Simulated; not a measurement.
**ZrCl₂ (R3m, No. 160)**

Calculation: LDA (PAW).

Run with plane-wave cutoff 520 eV, 12×12×12 k mesh, Fermi–Dirac smearing 0.01 eV, scalar-relativistic PAW data made under PBE.

Cell: relaxed at this level.

```yaml
band_gap: 0.86 eV (on the SCF k mesh)
direct gap at Γ: 2.11 eV
lattice_constant_a: 3.335 Å
lattice_parameter_c: 18.877 Å
```

Note: the volume lies 5 % below that of the published cell.

Spin–orbit coupling is not included.

The computed numbers hold no vibrational or temperature effects.
